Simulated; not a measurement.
Take PtS$_{2}$ in the CdI2 type structure (space group P-3m1, No. 164; a = 3.584 Å, c = 4.656 Å; layered, stacked along the Cartesian z axis) as the base.

Structures relaxed with PBE-D3(BJ) (PAW, no spin-orbit coupling).

Base:

Simulated powder pattern, Mo Kα, λ = 0.71073 Å (kinematic, ideal powder, no thermal factors, no anomalous dispersion; the 8 strongest lines at most, above 2 %, up to 2θ = 40°):

```json
[
 {"2θ (°)": "8.75", "I/Imax (%)": "58", "hkl": "(001)"},
 {"2θ (°)": "13.15", "I/Imax (%)": "48", "hkl": "(100)"},
 {"2θ (°)": "15.82", "I/Imax (%)": "100", "hkl": "(101)"},
 {"2θ (°)": "22.00", "I/Imax (%)": "51", "hkl": "(012)"},
 {"2θ (°)": "22.88", "I/Imax (%)": "29", "hkl": "(110)"},
 {"2θ (°)": "24.54", "I/Imax (%)": "27", "hkl": "(111)"},
 {"2θ (°)": "27.94", "I/Imax (%)": "21", "hkl": "(021)"},
 {"2θ (°)": "36.41", "I/Imax (%)": "19", "hkl": "(211)"}
]
```

Modification: a fraction x = 0.25 of the S sites is given to P, ordered in a cell of 6 atoms (starting symmetry P3m1) and fully relaxed.

Starting cell:

```yaml
crystal:
  lattice:
    - [-1.76760, -3.06157, 0.00000]
    - [-1.76760, 3.06157, 0.00000]
    - [0.00000, 0.00000, -9.18700]
  atoms:
    - { symbol: Pt, position: [0.00000, 0.00000, 0.00000] }
    - { symbol: Pt, position: [0.00000, 0.00000, 0.50000] }
    - { symbol: S, position: [0.33333, 0.66667, 0.87050] }
    - { symbol: S, position: [0.33333, 0.66667, 0.37050] }
    - { symbol: P, position: [0.66667, 0.33333, 0.62950] }
    - { symbol: S, position: [0.66667, 0.33333, 0.12950] }
```

Q: Where do the lines fall after the change?

A: 
Simulated powder pattern, Mo Kα, λ = 0.71073 Å (kinematic, ideal powder, no thermal factors, no anomalous dispersion; the 8 strongest lines at most, above 2 %, up to 2θ = 40°):

```
2θ (°)  d (Å)  I/Imax (%)    hkl
------  -----  ----------  -----
9.08    4.488          51  (002)
13.18   3.096          49  (100)
16.03   2.548         100  (102)
22.56   1.817          47  (014)
22.93   1.787          30  (110)
24.71   1.661          26  (112)
28.11   1.463          21  (022)
36.58   1.132          19  (212)
```

The indices refer to each structure's own conventional cell; one index is shown for lines that coincide. The space group is now P3m1 (No. 156).

Each cell is one ordered arrangement of few atoms, which overstates ordering effects compared with a random alloy. Stability against distortions was not tested. All final runs are without spin polarisation. An odd electron count without spin: Pt2PS3.
